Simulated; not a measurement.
Start from Cr in the bcc (W type) structure (space group Im-3m, No. 229; a = 2.8479 Å; non-magnetic).

Calculations: unnamed code, PBE, PAW, cutoff 420 eV, no SOC, earlier PAW set.

For the base:

Largest site moment: 0.00 μB
Magnetic state: non-magnetic
Volume per atom: 11.55 Å³

Perturbation: the moments start antiparallel in the pattern ↑↓ in a 2-atom cell (cell doubled with q = (1/2, 1/2, 1/2) in the reciprocal basis of the base), and the cell is relaxed again.

Starting cell:

```xyz
2
Lattice="-2.8479 0.0000 0.0000 0.0000 -2.8479 0.0000 0.0000 0.0000 2.8479" Properties=species:S:1:pos:R:3 pbc="T T T"
Cr     0.0000     0.0000     0.0000
Cr    -1.4239    -1.4239     1.4239
```

Signs of the starting moments, in the order of the atoms: + −.

Predict the new largest site moment, magnetic state and volume per atom.

The largest site moment goes from zero to 1.02 μB; the magnetic state changes from non-magnetic to antiferromagnetic (moments cancel); the volume per atom increases by 0.22 Å³, from 11.55 Å³ to 11.77 Å³.

The magnetic state is the one reached from the starting moments; the real material's order can differ, and small cells can't hold many antiferromagnetic ones. Whether these cells are dynamically stable was not tested. Seeded moments were not kept for the base. Spin-polarised in the final run: ↑↓ start, q = (1/2, 1/2, 1/2), 2 atoms; the other runs are not. Real Cr is antiferromagnetic at low temperature and ambient pressure, with an incommensurate spin-density wave; the 2-atom cell holds only its simple commensurate ↑↓ approximation, and the 1-atom base cell holds neither.
